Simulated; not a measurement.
Cell and atoms of amorphous Hf$_{18}$O$_{39}$Al$_{2}$: The frame is taken from the quench, at a set temperature of 300 K (mean kinetic temperature of the stretch 370 K), run with the CHGNet potential and a short-range wall. O atoms were pushed apart under 1.9 Å during the dynamics, to hinder bonds among them. The volume is set by the preparation, not predicted. It is a model cell: composition and starting density were chosen by hand, and all elements were melted together. The stretch lasted under a few ps.

```
CELL_PARAMETERS angstrom
      9.10442     0.00000     0.00000
      0.00000     9.10442     0.00000
      0.00000     0.00000     9.10442
ATOMIC_POSITIONS crystal
  Hf 0.21643 0.76667 0.52399
  Hf 0.60696 0.63468 0.72732
  Hf 0.98882 0.04863 0.41306
  Hf 0.22092 0.73973 0.86233
  Hf 0.01823 0.44621 0.60834
  Hf 0.73217 0.09466 0.13170
  Hf 0.87366 0.75208 0.01866
  Hf 0.82381 0.67671 0.37700
  Hf 0.16624 0.00942 0.10130
  Hf 0.22902 0.35242 0.89327
  Hf 0.98467 0.09557 0.78677
  Hf 0.53465 0.47176 0.11974
  Hf 0.69899 0.30961 0.47228
  Hf 0.63397 0.27152 0.81375
  Hf 0.19285 0.58920 0.19926
  Hf 0.36094 0.41393 0.48734
  Hf 0.39894 0.01850 0.69605
  Hf 0.51620 0.80796 0.24543
  O  0.66215 0.29014 0.05033
  O  0.57749 0.88052 0.71742
  O  0.77576 0.64159 0.87545
  O  0.78974 0.35520 0.68165
  O  0.53170 0.35011 0.33086
  O  0.79964 0.10382 0.89292
  O  0.62138 0.13230 0.60738
  O  0.70775 0.88204 0.37048
  O  0.95032 0.01709 0.18067
  O  0.14586 0.50143 0.41490
  O  0.42162 0.21515 0.81248
  O  0.19633 0.79830 0.13338
  O  0.74504 0.70980 0.58327
  O  0.16706 0.55997 0.97066
  O  0.88348 0.97364 0.60942
  O  0.03860 0.81788 0.39989
  O  0.69208 0.86849 0.08039
  O  0.55272 0.46002 0.88828
  O  0.37356 0.70176 0.69268
  O  0.85953 0.46008 0.43533
  O  0.31620 0.40225 0.10762
  O  0.55274 0.46401 0.58677
  O  0.02232 0.32350 0.79856
  O  0.40782 0.91347 0.44490
  O  0.12995 0.16602 0.96634
  O  0.43024 0.67688 0.08240
  O  0.79901 0.16089 0.34238
  O  0.25811 0.40810 0.68010
  O  0.35903 0.18529 0.52579
  O  0.65426 0.61357 0.24436
  O  0.20055 0.10125 0.29532
  O  0.30670 0.94380 0.91446
  O  0.95811 0.63381 0.18306
  O  0.08168 0.66103 0.67955
  O  0.02417 0.21907 0.54031
  O  0.50565 0.04594 0.19933
  O  0.02429 0.87500 0.91039
  O  0.18844 0.95277 0.63296
  O  0.36307 0.64663 0.36322
  Al 0.37918 0.08803 0.35531
  Al 0.69756 0.92570 0.57127
```

Calculation: PBE, scalar-relativistic without spin-orbit coupling (plane waves to 420 eV, PAW). Sampling: the zone centre alone; Fermi-Dirac width 0.02 eV; no spin polarisation.

### Question
What static pressure (without the ions' kinetic part) does the frame have on this sampling and cutoff?

### Answer
-0.74 GPa

### Question
Which atoms bear the largest forces, and how large is the r.m.s. force component?

### Answer
O36 (2.36 eV/Å along [-0.43, 0.89, -0.16]), Hf2 (2.04 eV/Å along [-0.60, 0.37, 0.71]), Hf14 (1.96 eV/Å along [0.87, -0.32, 0.39]), Hf9 (1.91 eV/Å along [-0.26, -0.92, -0.30]), Al58 (1.87 eV/Å along [0.85, 0.08, 0.53]), O29 (1.84 eV/Å along [-0.67, -0.67, 0.32]), O47 (1.77 eV/Å along [0.02, 0.64, -0.77]), Hf5 (1.73 eV/Å along [-0.30, -0.94, 0.19]). The r.m.s. component is 0.71 eV/Å.
